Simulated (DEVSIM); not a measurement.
# Schottky contact on p-type In0.49Ga0.51P

Structure: Schottky contact on p-type In0.49Ga0.51P, at 300 K.

```csv
layer (left to right),material,thickness (μm),Na (cm⁻³),τn (s),τp (s)
1,In0.49Ga0.51P,0.570,1.5e16,7.3e-9,7.3e-9
```

Left contact: Schottky, work function 5.11 eV, emission velocity 4.1e6 cm/s. Right contact: ohmic. Voltage is applied to the left contact. Recombination: SRH at mid-gap, radiative. Mobility is constant in doping.

Constants are typed, rounded textbook-type inputs, not results; the design itself was drawn at random and stands for no fabricated device. Values at 300 K.

| parameter | In0.49Ga0.51P |
|---|---|
| gap (eV) | 1.89 |
| affinity (eV) | 4 |
| permittivity | 11.8 |
| Nc (cm⁻³) | 9e17 |
| Nv (cm⁻³) | 1.3e19 |
| μn (cm²/Vs) | 1500 |
| μp (cm²/Vs) | 80 |
| B (cm³/s) | 1e-10 |

Model (solved in DEVSIM): 1D drift-diffusion, Boltzmann statistics, complete ionisation; no tunnelling, impact ionisation, image-force lowering or self-heating. Metal contacts follow the ideal Schottky-Mott rule: no Fermi-level pinning, no interface dipoles.

| Quantity | Result |
|---|---|
| Potential step across the device at zero bias | 0.605 V |
| Largest field in the device at zero bias | 52000 V/cm |
| Dark forward voltage at 1 A/cm² | 0.395 V |
| Dark forward voltage at 100 A/cm² | 0.557 V |

Small-signal capacitance in reverse bias (quasi-static):

```csv
V (V),C (nF/cm²)
0.2,40.2
0.5,34.1
1,28.2
1.5,24.6
2,22.1
3,19.1
4,18.4
5,18.3
6.5,18.3
8,18.3
10,18.3
```

Dark reverse current:

```csv
V (V),J (A/cm²)
0.20,3.6e-7
0.50,3.9e-7
1.00,4.2e-7
1.50,4.4e-7
2.00,4.6e-7
3.00,4.8e-7
4.00,5.0e-7
5.00,5.1e-7
6.50,5.3e-7
8.00,5.4e-7
10.00,5.6e-7
```
